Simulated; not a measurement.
The slab is beta-cristobalite SiO2(111) with single silanols, 2x2 cell, lowest Si atoms H-capped and held; cell 10.3 x 10.3 Å at 60°; in-plane lattice constant set by hand; about 7 Å thick over the host's atoms, 24 atoms held. Calculation: PBE-D3(BJ) (plane waves to 420 eV, PAW). k mesh 1 x 1 x 1. The slab states were run without spin polarisation. Slab thickness, cell and mesh are as stated and are not converged limits. All energies are electronic energies at 0 K, without vibrations. Each state was relaxed from one prepared geometry.

One SiH2Cl2 a cell is brought to beta-cristobalite SiO2(111) with single silanols. Relaxed result near the molecule:

```
atom    x (Å)   y (Å)   z (Å)
------  -----  ------  ------
O(34)   6.585   0.747   7.490
O(48)   9.999  -0.362   9.194
H(49)   9.998   0.353   9.846
H(51)   7.039   3.868   9.756
O(54)   4.940  -0.303   9.186
H(55)   4.061  -0.602   9.462
Si(a0)  6.641   0.949  11.171
Cl(a1)  5.412   2.567  10.752
Cl(a2)  8.082   1.587  12.516
H(a3)   7.371   0.536   9.958
H(a4)   5.831  -0.087  11.850
```

### Question
What is the adsorption energy against the free SiH2Cl2 and the slab before, and how much of it is dispersion?

### Answer
-0.45 eV (negative: bound); the D3 term gives -0.33 eV of it. Its closest contacts to the rest of the cell: Cl(a1)...H(51) 2.31 Å, H(a3)...O(34) 2.60 Å, H(a3)...H(49) 2.64 Å.

The cristobalite slab is an idealised model of a hydroxylated silica surface, not a relaxed bulk phase.
